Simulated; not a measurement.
Structure of amorphous Ge$_{28}$Se$_{28}$Sb$_{3}$ (periodic cell):

```
CELL_PARAMETERS angstrom
     12.21810     0.40743     0.21264
      0.40743    11.00611    -0.46799
      0.21264    -0.46799    10.74930
ATOMIC_POSITIONS crystal
  Ge 0.74179 0.00836 0.69368
  Ge 0.22046 0.94576 0.29910
  Ge 0.57475 0.60791 0.48772
  Ge 0.53722 0.68023 0.94456
  Ge 0.06650 0.69616 0.87722
  Ge 0.01969 0.99370 0.70093
  Ge 0.72548 0.53298 0.93347
  Ge 0.07384 0.17385 0.47388
  Ge 0.44019 0.22722 0.11920
  Ge 0.54750 0.32830 0.67971
  Ge 0.12015 0.06093 0.99151
  Ge 0.81849 0.84064 0.03965
  Ge 0.53570 0.99999 0.38398
  Ge 0.86034 0.26452 0.05397
  Ge 0.92220 0.57290 0.00879
  Ge 0.37273 0.44260 0.84819
  Ge 0.33192 0.77986 0.92914
  Ge 0.14244 0.33274 0.23512
  Ge 0.22311 0.72337 0.55892
  Ge 0.69850 0.47863 0.17629
  Ge 0.01571 0.36377 0.73455
  Ge 0.75329 0.35937 0.74430
  Ge 0.77505 0.72948 0.82774
  Ge 0.41739 0.04727 0.82546
  Ge 0.72315 0.72340 0.20774
  Ge 0.10770 0.72375 0.22989
  Ge 0.83491 0.37313 0.41069
  Ge 0.67006 0.00698 0.06855
  Se 0.54462 0.84747 0.13107
  Se 0.70051 0.84490 0.42629
  Se 0.30337 0.24969 0.93894
  Se 0.49445 0.11987 0.61439
  Se 0.03840 0.40786 0.44601
  Se 0.87218 0.08971 0.87419
  Se 0.50615 0.44081 0.09800
  Se 0.01500 0.86764 0.06229
  Se 0.26391 0.17135 0.35486
  Se 0.14801 0.17809 0.69301
  Se 0.55596 0.37714 0.45304
  Se 0.36158 0.85637 0.43753
  Se 0.02651 0.37177 0.97698
  Se 0.83655 0.16452 0.53801
  Se 0.59237 0.81649 0.77901
  Se 0.40456 0.62076 0.64322
  Se 0.05029 0.92157 0.46472
  Se 0.30859 0.97215 0.07535
  Se 0.88476 0.81409 0.66402
  Se 0.19226 0.87348 0.77700
  Se 0.21469 0.63097 0.02950
  Se 0.17809 0.50075 0.73321
  Se 0.92747 0.59957 0.24072
  Se 0.57940 0.14793 0.93482
  Se 0.99610 0.15871 0.19801
  Se 0.78589 0.51934 0.60224
  Se 0.26070 0.53584 0.34647
  Se 0.67939 0.15075 0.24950
  Sb 0.43342 0.64221 0.27149
  Sb 0.33909 0.40158 0.54580
  Sb 0.85005 0.00132 0.33345
```

These are PBE-D3(BJ), scalar-relativistic without spin-orbit coupling, PAW (unnamed code default set, large-core Se) (plane waves to 420 eV) values and carry that method's errors. Neutral PBE cell, which sets geometry, pressure and energy: sampling: a 2×2×2 Γ-centred mesh; Fermi-Dirac width 0.05 eV; collinear spin, started from a total moment of 1 μB.

It comes from a melt-quench run on a machine-learned potential (CHGNet), relaxed afterwards by DFT. The hot cell started wider than the set density and was brought back towards it in steps. It is the lowest in DFT energy of 3 quenches. It is a model cell: composition and starting density were chosen by hand, and all elements were melted together. The geometry includes D3(BJ) dispersion. Its density started from a set value of 5.05 and ended at 5.31 g/cm³. The quench (nominally 89 K/ps over its main leg) was far faster than any real one, so the model tends to hold more defects than a real film. One small periodic cell is one sample of the glass; other quenches scatter about these values. Volume and shape were free in the relaxation.

Problem. Give the pressure, the energy against reference phases and the spacing of the highest filled and lowest empty levels.

Solution. 
```yaml
Pressure on a 2×2×2 Γ-centred mesh: 0.25 GPa
Largest force and stress component on that mesh (the relaxation ran on one k-point at (1/4, 1/4, 1/4)): 0.17 eV/Å and 0.3 GPa
Energy relative to GeSe (Pnma) + rhombohedral Sb (lowest mix at this level among the phases computed, not always the ambient ones): 0.162 eV/atom
Gap on a 2×2×2 Γ-centred mesh (PBE): none (by band count the levels overlap by 0.18 eV)
net_moment: 0.00 μB
```

The levels at the Fermi energy are partly filled. This cell holds an odd number of electrons and ended without a moment, so a partly filled level is forced by the composition chosen. A closed spacing in one fast-quenched cell at PBE doesn't show the material to be a metal.

Neighbours within Ge-Ge 2.85 Å, Ge-Se 2.92 Å, Ge-Sb 3.11 Å, Se-Se 2.76 Å, Se-Sb 3.11 Å, Sb-Sb 3.34 Å count as bonded.
